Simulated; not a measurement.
## Band gaps of compounds of F, Cl, Br, I: HSE06 from PBE

Kohn-Sham band gaps in eV, highest filled to lowest empty level on each run's k-point mesh, so edges off the mesh make the true gap smaller. Crystals with no clear gap at one or both levels aren't in the table, nor are crystals whose gap moves by over 0.03 eV on the hybrid's coarser mesh, compounds of V to Ni run without spin or salts with parallel moments, so the line says nothing of them. A dispersion term ran beside these levels; it doesn't touch the electrons.

Computed with an electronic-structure code (plane waves, PAW), the program's default PAW set, cutoff 420 eV. The structures are at rest with PBE; other levels are single points on them. HSE06 runs on coarser k-point meshes, which give the PBE gaps of the finer ones within 0.03 eV. Neutral cells; Fermi-Dirac smearing of at most 0.05 eV in the solids, energies taken to zero width. The lattices are those relaxed with PBE, so at other levels the solids can be strained, which adds to the spread. Spin-orbit coupling is left out. The d electrons get no Hubbard U. No search over spin orders was made beyond those shown.
- A relaxation starts from a structure prepared with the learned potential CHGNet (CsSnI3 (Pnma)).
- A relaxation runs on a coarser mesh than the energies (CsSnI3 (Pnma)).

```
crystal                                              PBE  HSE06
--------------------------------------------------  ----  -----
MnF2 (rutile, P4₂/mnm); antiparallel moments        2.24      ?
LiF (rock salt, Fm-3m)                              8.84  11.13
NaCl (rock salt, Fm-3m)                             5.00   6.36
CuI (zinc blende, F-43m); no spin                   1.10   2.62
CsSnI3 (Pnma, yellow non-perovskite phase)          2.09   2.76
CsSnBr3 (cubic perovskite, Pm-3m), tilts not tried  0.65   1.10
AgCl (rock salt, Fm-3m)                             0.92   2.43
KF (rock salt, Fm-3m)                               5.96   7.94
```

### Question
What does a linear fit of the HSE06 gap to the PBE gap predict for the withheld row, and how well does it hold?

### Answer
With x = the PBE gap and y = the HSE06 gap, the seven complete rows give Σx = 24.56, Σy = 34.34, Σx² = 145.5142, Σxy = 189.1126. The slope is b = (nΣxy − ΣxΣy)/(nΣx² − (Σx)²) = 1.156 and the intercept a = (Σy − bΣx)/n = 0.850 eV. The fitted rows themselves scatter about the line by 0.40 eV (root mean square; median size 0.50), most for AgCl (rock salt, Fm-3m) (0.52). For MnF2 (rutile, P4₂/mnm); antiparallel moments, x = 2.24 gives y = 0.850 + (1.156) × (2.24) = 3.44 eV. The run itself gives 4.85 eV, so the line misses by 1.41 eV.

The program is a first-principles code.
